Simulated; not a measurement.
A run: WS2 with a change (S → Pb); r2SCAN+rVV10 (plane waves to 500 eV, PAW, scalar-relativistic without spin-orbit coupling).

Input:

Input:
```yaml
crystal:
  lattice:
    - [3.1298935724, 0, 0]
    - [-1.5649467862, 2.7105673449, 0]
    - [0, 0, 17.2875984021]
  atoms:
    - { symbol: W, position: [0.3333333333, 0.6666666667, 0.25] }
    - { symbol: W, position: [0.6666666667, 0.3333333333, 0.75] }
    - { symbol: Pb, position: [0.3333333333, 0.6666666667, 0.6083761513] }
    - { symbol: Pb, position: [0.6666666667, 0.3333333333, 0.1083761513] }
    - { symbol: Pb, position: [0.6666666667, 0.3333333333, 0.3916238487] }
    - { symbol: Pb, position: [0.3333333333, 0.6666666667, 0.8916238487] }
basis: { ecutwfc: 500, ecutrho_ratio: 4, xc_grid: 4, fft_grid_basis: typed }
kpoints: { mp_grid: { grid: [17, 17, 3] } }
hamiltonian:
  xc: r2scan
  dispersion: rvv10
  pseudopotentials: { kind: paw }
scf: { occupations: { method: fermi_dirac, width: 0.05 }, convergence: { dr2_threshold: 0.0000000006 } }
output: { forces: true, stress: true }
checkpoint: { write: state.ck, write_every: 1000 }
```

Output (explanatory and most iteration lines left out):

```
Pseudopotential: W, paw, valence charge 14
Pseudopotential: Pb, paw, valence charge 14
Crystal: 6 atoms, lattice volume = 146.664 Å³
Basis set: ecut = 500 eV, 3699 PW (Γ), exchange–correlation on 96×96×512 points (64 copies of the dense FFT grid, shifted against one another)
Bands: 48, of which v1, the nominal top of the filled ones, is band 42 counted from 1 (41 counted from 0)
Symmetry: 24 space group operations
Space group: P63/mmc (ITA 194), of the structure as read, at distance tolerance 5.3e-5 Å
k-points: 66 of 867
Functional: x = r2scan, c = r2scan + rvv10(b = 11.95, C = 0.0093); τ floored in thin density (d = 2e-4 eV/Å³)
SCF iter   1: F=—  HF=-68454.500723 eV  |F-HF|=—  |Δ(HF+E_count)|=         —  Δρ=7.73e-3  dr2=1.33e-1  dr2_τ=5.45e-2  ethr=1.77e-3  ⟨swp⟩=8.6  Hψ=13147  notcnv=0
SCF iter   2: F=—  HF=-68454.557309 eV  |F-HF|=—  |Δ(HF+E_count)|=   5.66e-2  Δρ=3.70e-3  dr2=1.71e-2  dr2_τ=3.02e-3  ethr=1.59e-4  ⟨swp⟩=2.7  Hψ=5674  notcnv=0  defer=6
SCF 1 converged in 11 iterations: F = -68454.561050 eV  dr2 = 1.04e-10
SCF converged after 11 iterations
Free energy (F): -68454.561050 eV
Internal energy: -68454.539691 eV  (E = F + TS)
E sigma→0 (E₀):  -68454.550371 eV
Entropy (-TS):   -0.021359 eV (-3.560 meV/atom)
Fermi energy:    13.783266 eV
--- Forces (eV/Å), atoms counted from 1 ---
  atom   1  W      0.00000000     0.00000000     0.00000000
  atom   2  W      0.00000000    -0.00000000     0.00000000
  atom   3  Pb    -0.00000000    -0.00000000     0.00016718
  atom   4  Pb    -0.00000000     0.00000000     0.00016718
  atom   5  Pb     0.00000000     0.00000000    -0.00016718
  atom   6  Pb     0.00000000    -0.00000000    -0.00016718
--- Stress (GPa, compression-positive) ---
       -0.001379       0.000000       0.000000
        0.000000      -0.001379       0.000000
        0.000000       0.000000      -0.005519
  P = ⅓ Tr σ = -0.0028 GPa (-0.028 kbar)
```

Whether these cells are dynamically stable was not tested. All final runs are without spin polarisation. The cell was made from WS2 by this change: S → Pb; the result is a hypothetical phase, not in the database extracts checked. Pb2W changed shape or symmetry markedly on relaxing and may have left the parent's structure type.
